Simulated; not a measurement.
Levels about the gap of amorphous Si$_{24}$O$_{56}$B$_{2}$P$_{2}$ (84 atoms in a cell of 1250 Å³, 2.20 g/cm³; zone centre alone, so wide bands show as single levels with stretches between that a denser mesh fills), at the geometry that PBE relaxed, where it gives 0.7 GPa on a denser mesh. The participation number counts the atoms over which a state spreads; weights are charges in smoothed Voronoi cells. The levels come from a single point, so bond lengths are those of that geometry. Method of the levels: r2SCAN, scalar-relativistic without spin-orbit coupling. Sampling: the zone centre alone; Fermi-Dirac width 0.01 eV; collinear spin, started from moments on atoms (the moments died out). At PBE the levels at the filled edge of the gap are localised (band-tail or defect states), and the nearest spread-out levels lie 5.5 eV apart at the zone centre.

It comes from a melt-quench run on a machine-learned potential (CHGNet), relaxed afterwards by DFT. O atoms were pushed apart under 1.9 Å during the dynamics, to hinder bonds among them. The hot cell started wider than the set density and was brought back towards it in steps. It is the lowest in DFT energy of 2 quenches. It is a model cell: composition and starting density were chosen by hand, and all elements were melted together. No dispersion term was used. Its density started from a set value of 2.20 and ended at 2.20 g/cm³. The simulated quench (nominally 400 K/ps over its main leg) is rapid and tends to freeze in more defects than a deposited or slowly cooled glass has. One small periodic cell is one sample of the glass; other quenches scatter about these values. The volume was held where the preparation left it, at a PBE pressure of 0.7 GPa. Stress components on the final sampling reach 1.9 GPa.

```csv
"E - E(highest filled), eV",filling,spin,participation number,largest on,weight O,weight Si,weight B,weight P
-2.12,filled,dn,3.4,"O, 2 neighbours",0.96,0.04,0.00,0.00
-1.64,filled,dn,1.9,"O, 1 neighbours",0.89,0.11,0.00,0.00
-1.64,filled,up,1.9,"O, 1 neighbours",0.89,0.11,0.00,0.00
-0.10,filled,dn,1.4,"O, 1 neighbours",0.93,0.07,0.00,0.00
-0.10,filled,up,1.4,"O, 1 neighbours",0.93,0.07,0.00,0.00
0.00,filled,dn,1.4,"O, 1 neighbours",0.93,0.07,0.00,0.00
0.00,filled,up,1.4,"O, 1 neighbours",0.93,0.07,0.00,0.00
3.49,empty,up,73.2,"O, 2 neighbours",0.72,0.23,0.03,0.02
3.49,empty,dn,73.2,"O, 2 neighbours",0.72,0.23,0.03,0.02
4.98,empty,up,41.9,"B, 2 neighbours",0.65,0.24,0.07,0.03
4.98,empty,dn,41.9,"B, 2 neighbours",0.65,0.24,0.07,0.03
5.05,empty,up,42.6,"Si, 4 neighbours",0.69,0.27,0.01,0.02
5.05,empty,dn,42.6,"Si, 4 neighbours",0.69,0.27,0.01,0.02
5.15,empty,up,51.2,"O, 2 neighbours",0.67,0.27,0.04,0.02
```

Most localised among these is the filled level at -0.00 eV, on a O atom, which has 1 neighbours (Si 1.55 Å).
